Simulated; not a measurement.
# PtS, response to strain

The parent structure is PtS (space group P4_2/mmc, No. 131; a = 3.4750 Å, c = 6.0674 Å). Axes: x, y, z lie along a, b, c of the conventional cell.

Strains are applied to the cell and any free atomic positions relax; under biaxial strain the out-of-plane vector relaxes too.

Method: PBEsol (plane waves to 420 eV, PAW, no SOC).

Notes on the quantities. pressure: mean of the normal stresses, compression positive; energy relative to the base: free energy F.

| variant | pressure | volume per atom | energy relative to the base |
|---|---|---|---|
| base | 0.00 GPa | 18.32 Å³ | 0 meV/atom |
| biaxial strain +0.26 %, plane normal [001], relaxed out of plane | -0.28 GPa | 18.37 Å³ | – |
| isotropic strain +0.86 % | -3.84 GPa | 18.79 Å³ | +5.9 meV/atom |
| uniaxial strain ε_yy = −4.76 % | 7.57 GPa | 17.45 Å³ | +29 meV/atom |
| uniaxial strain ε_yy = −0.98 % | 1.39 GPa | 18.14 Å³ | +1.2 meV/atom |

No phonon test of stability was made.

The program is a quantum-chemistry and plane-wave code.
